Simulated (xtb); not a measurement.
xtb 6.7.1, GFN1-xTB: Fe(acac)(hfac)2, charge 0, multiplicity 6, 43 atoms. The geometry is a generated start, not checked to be a minimum at this level.

```json
{
 "method": "GFN1-xTB",
 "--acc": "1 (default)",
 "--etemp (K)": "300 (default)",
 "detailed input (--input)": "none: ANC optimiser, Lindh (1995) Hessian, microcycle=20, maxdispl=1.0, hlow=0.01 (default)",
 "basis_functions": "160",
 "valence_electrons": "197"
}
```

Charge 0 and multiplicity 6 are set for this test and not shown to be the ground state. GFN-xTB has no spin term: --uhf 5 sets the occupations alone.

The structure is relaxed from this start with --opt LEVEL for the levels crude, sloppy, loose, lax, normal, tight, vtight, extreme, once each. Up to the end of the extreme run atoms move by at most 1.5 Å along an axis.

Task: Choose the cheapest level whose final energy lies within 1 meV of that of extreme.

Result: tight: 80 cycles against 138, ending 0.32 meV above.

| level | cycles | energy above the extreme run (meV) | gradient norm (eV/Å) |
|---|---|---|---|
| crude | 7 | 90 | 0.17 |
| sloppy | 8 | 88 | 0.16 |
| loose | 22 | 48 | 0.12 |
| lax | 55 | 5.0 | 0.088 |
| normal | 68 | 1.5 | 0.032 |
| tight | 80 | 0.32 | 0.013 |
| vtight | 92 | 0.030 | 0.0050 |
| extreme | 138 | — | 0.0011 |
